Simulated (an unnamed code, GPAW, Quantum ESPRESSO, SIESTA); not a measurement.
## Code comparison for BaNaCuClO2 (P4mm, 6 atoms in the cell)

Self-consistent single point.

```
CELL_PARAMETERS angstrom
      3.96882     0.00000     0.00000
      0.00000     3.96882     0.00000
      0.00000     0.00000     7.09879
ATOMIC_POSITIONS crystal
  Na 0.00000 0.00000 0.02927
  Ba 0.00000 0.00000 0.47997
  Cu 0.50000 0.50000 0.21486
  Cl 0.50000 0.50000 0.74238
  O  0.00000 0.50000 0.23480
  O  0.50000 0.00000 0.23480
```

Shared settings, as the unnamed code writes them: kpoints.mp_grid.grid = 8 8 5; scf.occupations.method = fermi_dirac; scf.occupations.width = 0.1 eV. Potentials and cutoffs stand in the table.

```csv
code,model,pressure (GPa),largest force (eV/Å),cutoff
SIESTA,"GGA PBEsol+U, numerical atomic orbitals DZP, PseudoDojo PBEsol standard norm-conserving potentials (rewritten from UPF to PSML)",-3.89,0.704,grid 350 Ry
Quantum ESPRESSO,"PBEsol+U, PseudoDojo standard norm-conserving (PBESOL) pseudopotentials",-3.53,0.573,95 Ry
GPAW,"PBEsol+U, GPAW PAW datasets PBEsol (made by gpaw-setup)",–,0.428,950 eV
unnamed code,"PBEsol+U, PAW files made with PBE",-3.41,0.582,default
```

Size of the force on each atom (eV/Å): Sizes of forces hide their directions.

```json
[
 {"code": "SIESTA", "Na1": "0.596", "Ba2": "0.704", "Cu3": "0.199", "Cl4": "0.242", "O5": "0.061", "O6": "0.061"},
 {"code": "Quantum ESPRESSO", "Na1": "0.225", "Ba2": "0.573", "Cu3": "0.103", "Cl4": "0.183", "O5": "0.214", "O6": "0.214"},
 {"code": "GPAW", "Na1": "0.228", "Ba2": "0.428", "Cu3": "0.109", "Cl4": "0.157", "O5": "0.124", "O6": "0.124"},
 {"code": "unnamed code", "Na1": "0.233", "Ba2": "0.582", "Cu3": "0.104", "Cl4": "0.175", "O5": "0.210", "O6": "0.210"}
]
```

Hubbard term: U of 5 eV on Cu 3d, with atomic projectors in Quantum ESPRESSO and ortho-atomic ones in the unnamed code.

A dash marks a value that a program does not give, or that is left out as unsure.

In all four runs spin polarisation is off; with an odd number of electrons in the cell that forces a metal, and a magnetic state may lie lower. The U value is a test value, and with U on an open shell several self-consistent states can exist.

The spread over the programs that give each value: pressure within 0.48 GPa; largest force within 0.276 eV/Å.

SIESTA uses small atom-centred bases, whose incompleteness enters pressures, forces and empty levels differently from a plane-wave cutoff. The unnamed code's pressure is given at a fixed set of plane waves, as the other plane-wave codes print theirs; with its correction for the finite basis it is -3.25 GPa. The pressure of GPAW is left out: its cutoff lies under the one at which its stress was checked. The same U acts on different projectors in each program, which moves gaps, moments and pressures. In the force vectors, SIESTA (by 0.367) and GPAW (by 0.145) lie more than 0.08 eV/Å from the median of the plane-wave programs.

The starting cell comes from a database of computed structures (which also holds hypothetical and non-ambient phases and stackings), without a prior relaxation at this level.

Keys are those of the unnamed code.
